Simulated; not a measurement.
zinc blende GaN, (111) cell, strained to BP (GaN held in this type, which need not be the stable form; held in plane at the lattice of BP): strain 0.00 and 0.00 % in plane, 0.00 % along the normal after relaxing.

```yaml
crystal:
  lattice:
    - [3.21621, 0.00000, 0.00000]
    - [-1.60811, 2.78532, 0.00000]
    - [0.00000, 0.00000, 7.87811]
  atoms:
    - { symbol: Ga, position: [0.00000, 0.00000, 0.00000] }
    - { symbol: N, position: [0.00000, 0.00000, 0.25000] }
    - { symbol: Ga, position: [0.33333, 0.66667, 0.33333] }
    - { symbol: N, position: [0.33333, 0.66667, 0.58333] }
    - { symbol: Ga, position: [0.66667, 0.33333, 0.66667] }
    - { symbol: N, position: [0.66667, 0.33333, 0.91667] }
```

Values marked by level come from PBE (plane waves to 420 eV, PAW); r2SCAN (plane waves to 500 eV, PAW); PBE with spin-orbit coupling (plane waves to 420 eV, PAW); HSE06 (plane waves to 420 eV, PAW); HSE06 with spin-orbit coupling (plane waves to 420 eV, PAW). Geometries and values that name no level are of the first. Values not marked SOC have no spin–orbit coupling; PBE gaps are too small against experiment. Its k-point mesh 12×12×4, Fermi–Dirac width 0.01 eV. HSE06 ran on meshes of its own (9×9×3, 6×6×2); its edges and gaps are taken over the mesh and over extra points off it, mostly where PBE has its edges.

All levels ran on one geometry.

| level | mesh | gap (eV) | valence edge over the mean potential (eV) | conduction edge (eV) |
|---|---|---|---|---|
| PBE | 12×12×4 | 1.54 | 4.10 | 5.65 |
| r2SCAN | 12×12×4 | 1.94 | 3.83 | 5.77 |
| HSE06 | 9×9×3 | 2.75 | 3.29 | 6.04 |
| PBE+SOC | 12×12×4 | 1.54 | 4.11 | 5.65 |
| HSE06+SOC | 6×6×2 | 2.75 | 3.30 | 6.04 |
